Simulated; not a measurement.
**Response to strain in Cr2FeS4**

Base system: Cr2FeS4 in the spinel structure (space group Fd-3m, No. 227; a = 9.696 Å; ferrimagnetic). Axes: x, y, z lie along the cube axes.

Strains are applied to the cell and any free atomic positions relax; under biaxial strain the out-of-plane vector relaxes too; under stress the whole cell relaxes.

All numbers come from PBEsol, no spin-orbit coupling.

Notes on the quantities. energy relative to the base: free energy F.

```json
[
 {"case": "base", "energy relative to the base": "0 meV/atom", "largest site moment": "2.66 μB", "volume per atom": "16.28 Å³"},
 {"case": "biaxial strain −2.20 %, plane normal [110], relaxed out of plane", "energy relative to the base": "+7.1 meV/atom", "largest site moment": "2.55 μB", "volume per atom": "15.89 Å³"},
 {"case": "isotropic strain +3.83 %", "energy relative to the base": "+54 meV/atom", "largest site moment": "3.05 μB", "volume per atom": "18.22 Å³"},
 {"case": "uniaxial stress, 5 GPa tension along z", "energy relative to the base": "+12 meV/atom", "largest site moment": "2.77 μB", "volume per atom": "16.59 Å³"},
 {"case": "tensor shear ε_xy = −3.97 %", "energy relative to the base": "…", "largest site moment": "2.65 μB", "volume per atom": "16.25 Å³"}
]
```

Task: What belongs in the blanks?

Result: 
- tensor shear ε_xy = −3.97 %, energy relative to the base: +13 meV/atom

The magnetic state is the one reached from the starting moments; the real material's order can differ, and small cells can't hold many antiferromagnetic ones. Stability under load was not tested beyond the relaxation. Seeded moments were not kept for the base.
